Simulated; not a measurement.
# Response to strain in SnTe

Take SnTe in the rock salt structure (space group Fm-3m, No. 225) as the base.

```
CELL_PARAMETERS angstrom
      0.00000     3.20463     3.20463
      3.20463     0.00000     3.20463
      3.20463     3.20463     0.00000
ATOMIC_POSITIONS crystal
  Sn 0.00000 0.00000 0.00000
  Te 0.50000 0.50000 0.50000
```

Cartesian axes are those of the cell as printed.

Strains are applied to the cell and any free atomic positions relax; under biaxial strain the out-of-plane vector relaxes too.

Method: PBE, PAW, cutoff 420 eV, without spin-orbit coupling.

Notes on the quantities. energy relative to the base: free energy F.

| change | volume per atom | energy relative to the base |
|---|---|---|
| base | 32.91 Å³ | 0 meV/atom |
| biaxial strain −2.50 %, plane normal [111], relaxed out of plane | 32.05 Å³ | +8.5 meV/atom |
| biaxial strain −2.08 %, plane normal [111], relaxed out of plane | 32.19 Å³ | +5.8 meV/atom |
| biaxial strain −1.67 %, plane normal [111], relaxed out of plane | 32.34 Å³ | +3.8 meV/atom |
| biaxial strain −0.83 %, plane normal [111], relaxed out of plane | 32.62 Å³ | +0.9 meV/atom |
| biaxial strain +0.42 %, plane normal [111], relaxed out of plane | 33.06 Å³ | +0.2 meV/atom |
| biaxial strain +0.83 %, plane normal [111], relaxed out of plane | [?] | +0.9 meV/atom |
| biaxial strain +1.25 %, plane normal [111], relaxed out of plane | 33.34 Å³ | +2.0 meV/atom |
| biaxial strain +1.67 %, plane normal [111], relaxed out of plane | 33.49 Å³ | [?] |
| biaxial strain +2.50 %, plane normal [111], relaxed out of plane | 33.76 Å³ | +7.8 meV/atom |

What belongs in the blanks?


- biaxial strain +0.83 %, plane normal [111], relaxed out of plane, volume per atom: 33.20 Å³
- biaxial strain +1.67 %, plane normal [111], relaxed out of plane, energy relative to the base: +3.6 meV/atom

No phonon test of stability was made. The final runs are not spin-polarised.
